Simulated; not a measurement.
Consider a periodic stack without vacuum, rock-salt HfN (0 0 1) on zinc-blende InSb (0 0 1) (film strained to the substrate, started from cuts of the bulks and a machine-learned relaxation; slabs In4Sb4 and Hf8N8, which can lie off the formulas): substrate slab In4Sb4, film Hf8N8, surface cells [[1, 0], [1, 1]] and [[0, -1], [2, 1]], film strained by +3.2 and +3.2 %, outermost planes Sb/In and HfN/HfN as cut, which need not be the usual terminations and can put a slab off its formula. Its start:

```yaml
crystal:
  lattice:
    - [4.69343, 0.00000, 0.00000]
    - [0.00000, 4.69343, -0.00290]
    - [-2.34671, -0.40580, 23.64705]
  atoms:
    - { symbol: In, position: [0.13404, 0.02234, 0.26808] }
    - { symbol: In, position: [0.56427, 0.51046, 0.12853] }
    - { symbol: In, position: [0.27352, 0.05252, 0.54704] }
    - { symbol: In, position: [0.70356, 0.53397, 0.40711] }
    - { symbol: Sb, position: [0.10023, 0.51628, 0.20047] }
    - { symbol: Sb, position: [0.52882, 0.99892, 0.05765] }
    - { symbol: Sb, position: [0.23979, 0.54555, 0.47958] }
    - { symbol: Sb, position: [0.66919, 0.02811, 0.33838] }
    - { symbol: Hf, position: [0.37820, 0.89569, 0.75640] }
    - { symbol: Hf, position: [0.87780, 0.39531, 0.75560] }
    - { symbol: Hf, position: [0.83104, 0.88568, 0.66209] }
    - { symbol: Hf, position: [0.33112, 0.38887, 0.66224] }
    - { symbol: Hf, position: [0.47059, 0.91053, 0.94117] }
    - { symbol: Hf, position: [0.97066, 0.40425, 0.94132] }
    - { symbol: Hf, position: [0.92291, 0.90341, 0.84581] }
    - { symbol: Hf, position: [0.42292, 0.40464, 0.84584] }
    - { symbol: N, position: [0.87611, 0.89638, 0.75222] }
    - { symbol: N, position: [0.37617, 0.39352, 0.75234] }
    - { symbol: N, position: [0.33350, 0.87883, 0.66700] }
    - { symbol: N, position: [0.83257, 0.39257, 0.66514] }
    - { symbol: N, position: [0.96754, 0.91299, 0.93507] }
    - { symbol: N, position: [0.46748, 0.42226, 0.93496] }
    - { symbol: N, position: [0.42452, 0.90773, 0.84904] }
    - { symbol: N, position: [0.92509, 0.40279, 0.85018] }
```

The start was prepared with a machine-learned potential, and the result is one local minimum, with the in-plane cell held and forces under 0.04 eV/Å; either slab can end far from its bulk form.

Computed with PBE (plane waves to 420 eV, PAW). No spin–orbit coupling; the runs are not spin-polarised. Its k-point mesh 7×7×1, Fermi–Dirac width 0.05 eV.

Task: Predict the relaxed interface.

Result: interface area: 22.0 Å²
period: 22.72 Å
heights between the nearest atoms of the two slabs at the two interfaces: 2.73 and 2.54 Å
Hf–Sb contacts across the interfaces within 1.22 times the sum of covalent radii: 4, mean 3.34 Å
Hf–In contacts across the interfaces within 1.22 times the sum of covalent radii: 3, mean 3.54 Å
slope of the mean potential energy in the substrate: -4.1 MV/cm × e (over a slab of only four In and four Sb planes, distorted near the In-ended interface, so not the field of a thick InSb layer; PBE also gives bulk InSb no gap)
